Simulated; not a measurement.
## Mg2Ge, response to strain

The reference is Mg₂Ge in the anti-fluorite structure (space group Fm-3m, No. 225).

```xyz
3
Lattice="0.0000 3.1822 3.1822 3.1822 0.0000 3.1822 3.1822 3.1822 0.0000" Properties=species:S:1:pos:R:3 pbc="T T T"
Mg     1.5911     1.5911     1.5911
Mg     4.7733     4.7733     4.7733
Ge     0.0000     0.0000     0.0000
```

Cartesian axes are those of the cell as printed.

Strains are applied to the cell and any free atomic positions relax.

All numbers come from PBEsol (PAW; 420 eV plane waves; without spin-orbit coupling).

Notes on the quantities. energy relative to the base: free energy F.

```tsv
case	energy relative to the base	shortest interatomic distance
base	0 meV/atom	2.756 Å
tensor shear ε_xy = +0.86 %	+0.9 meV/atom	[?]
tensor shear ε_xy = +1.71 %	+3.4 meV/atom	[?]
tensor shear ε_xy = +2.00 %	[?]	2.726 Å
tensor shear ε_xy = +0.57 %	+0.4 meV/atom	[?]
tensor shear ε_xy = +1.14 %	+1.5 meV/atom	2.739 Å
tensor shear ε_xy = +1.43 %	+2.4 meV/atom	2.735 Å
```

Q: Some entries are withheld; estimate them.

A: 
- tensor shear ε_xy = +0.86 %, shortest interatomic distance: 2.743 Å
- tensor shear ε_xy = +1.71 %, shortest interatomic distance: 2.731 Å
- tensor shear ε_xy = +2.00 %, energy relative to the base: +4.6 meV/atom
- tensor shear ε_xy = +0.57 %, shortest interatomic distance: 2.747 Å

Whether these cells are dynamically stable was not tested. All final runs are without spin polarisation.
